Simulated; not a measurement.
Step 9 of a relaxation of a melt-quenched model of amorphous Si24O45N2. It is a model cell: composition and starting density were chosen by hand, and all elements were melted together.

```
CELL_PARAMETERS angstrom
      9.83862    -0.06848     0.24112
     -0.06848    10.99852     0.29474
      0.24112     0.29474     9.91965
ATOMIC_POSITIONS crystal
  Si 0.10769 0.91147 0.69980
  Si 0.14916 0.37057 0.86694
  Si 0.89111 0.66818 0.08398
  Si 0.85578 0.92079 0.90529
  Si 0.13134 0.49327 0.14513
  Si 0.63772 0.31329 0.94222
  Si 0.90955 0.15249 0.26681
  Si 0.63044 0.20227 0.21071
  Si 0.42937 0.34549 0.70302
  Si 0.32495 0.86315 0.88542
  Si 0.12905 0.00395 0.40490
  Si 0.95467 0.38681 0.40528
  Si 0.29554 0.10821 0.58930
  Si 0.46752 0.01643 0.33833
  Si 0.59411 0.96559 0.55299
  Si 0.50829 0.54033 0.45231
  Si 0.28770 0.65644 0.30860
  Si 0.04896 0.74361 0.48286
  Si 0.93613 0.19990 0.95743
  Si 0.00720 0.51816 0.65502
  Si 0.79477 0.59732 0.50264
  Si 0.34028 0.89602 0.17019
  Si 0.64981 0.47037 0.17247
  Si 0.55613 0.86829 0.81161
  O  0.68493 0.06683 0.60277
  O  0.88848 0.71827 0.44726
  O  0.61051 0.44563 0.01784
  O  0.57666 0.83970 0.65273
  O  0.36631 0.61536 0.44343
  O  0.48456 0.43157 0.56936
  O  0.19238 0.12771 0.46341
  O  0.47649 0.97778 0.17455
  O  0.58712 0.92624 0.39508
  O  0.57878 0.20790 0.05612
  O  0.88456 0.80306 0.02233
  O  0.19139 0.03978 0.70306
  O  0.84425 0.55522 0.65363
  O  0.29917 0.39869 0.78491
  O  0.25633 0.89745 0.03363
  O  0.91845 0.24402 0.39230
  O  0.26502 0.54579 0.21168
  O  0.54320 0.51294 0.29083
  O  0.03497 0.41424 0.54239
  O  0.37629 0.75832 0.21777
  O  0.03760 0.61364 0.09107
  O  0.55453 0.32091 0.80396
  O  0.63466 0.62544 0.49647
  O  0.76491 0.58761 0.14159
  O  0.75217 0.10822 0.24845
  O  0.14090 0.71869 0.34567
  O  0.37580 0.22152 0.63888
  O  0.88353 0.05202 0.95947
  O  0.45226 0.76397 0.89556
  O  0.08898 0.64572 0.60271
  O  0.69725 0.33780 0.23431
  O  0.41259 0.01725 0.51844
  O  0.26819 0.96379 0.30641
  O  0.82555 0.48153 0.40774
  O  0.05179 0.48287 0.80393
  O  0.95656 0.89737 0.77411
  O  0.96169 0.21478 0.12186
  O  0.79893 0.28438 0.91878
  O  0.17726 0.41877 0.01981
  O  0.50009 0.16345 0.31493
  O  0.00435 0.03347 0.30888
  O  0.69726 0.89234 0.88197
  O  0.43352 0.97310 0.82419
  O  0.04204 0.42450 0.26616
  O  0.20543 0.82018 0.78978
  N  0.07523 0.23668 0.86517
  N  0.09050 0.88795 0.52808
```

Method: PBE, scalar-relativistic without spin-orbit coupling (plane waves to 420 eV, PAW). Sampling: the zone centre alone; Fermi-Dirac width 0.02 eV; no spin polarisation.

### Question
What forces act on the atoms?

### Answer

```tsv
atom	Fx	Fy	Fz
Si1	0.06	0.01	0.10
Si2	-0.04	-0.01	-0.02
Si3	-0.09	0.02	0.00
Si4	0.01	0.02	-0.02
Si5	-0.03	-0.02	-0.03
Si6	-0.01	0.03	0.02
Si7	-0.01	0.01	-0.02
Si8	0.07	0.06	-0.01
Si9	-0.03	0.02	0.04
Si10	-0.03	0.03	0.09
Si11	0.12	0.24	-0.33
Si12	0.01	0.06	0.00
Si13	-0.11	0.07	0.21
Si14	0.19	0.09	-0.06
Si15	0.06	-0.03	0.14
Si16	0.06	-0.02	0.02
Si17	0.03	0.00	-0.01
Si18	-0.15	-0.34	-0.07
Si19	0.13	0.03	-0.05
Si20	0.01	0.01	0.03
Si21	-0.06	-0.01	0.02
Si22	-0.08	-0.05	0.00
Si23	0.02	0.01	-0.01
Si24	0.01	0.08	-0.07
O25	0.02	0.04	0.06
O26	0.03	-0.03	0.00
O27	0.01	0.00	-0.01
O28	-0.02	-0.03	0.01
O29	-0.03	0.01	0.04
O30	0.01	0.02	-0.08
O31	0.01	0.02	0.00
O32	-0.07	0.00	0.06
O33	0.05	-0.06	-0.08
O34	-0.03	-0.01	0.00
O35	-0.01	-0.06	0.02
O36	0.12	0.10	0.14
O37	0.00	-0.01	0.01
O38	0.03	-0.03	-0.06
O39	0.03	0.00	-0.07
O40	-0.05	-0.02	-0.03
O41	0.01	-0.01	-0.04
O42	-0.01	0.01	0.03
O43	0.01	-0.01	-0.04
O44	0.06	0.02	0.00
O45	0.00	-0.02	-0.03
O46	0.01	-0.01	0.02
O47	-0.02	0.01	-0.02
O48	0.06	0.08	-0.03
O49	0.04	0.00	0.00
O50	-0.02	-0.08	-0.05
O51	-0.01	-0.10	-0.05
O52	0.00	-0.04	-0.01
O53	0.02	0.01	-0.03
O54	-0.02	0.04	0.00
O55	0.01	-0.05	-0.01
O56	0.02	-0.04	-0.12
O57	-0.14	-0.03	-0.03
O58	-0.01	-0.01	-0.02
O59	0.03	-0.01	0.01
O60	-0.12	0.03	0.12
O61	-0.03	-0.03	0.04
O62	-0.02	0.01	0.00
O63	-0.01	-0.03	0.03
O64	0.00	0.00	0.02
O65	-0.07	0.00	-0.01
O66	-0.01	-0.05	0.01
O67	-0.01	0.00	0.02
O68	0.04	0.03	0.05
O69	0.01	-0.03	0.00
N70	-0.10	-0.08	0.02
N71	0.05	0.08	0.11
```
(forces in eV/Å)
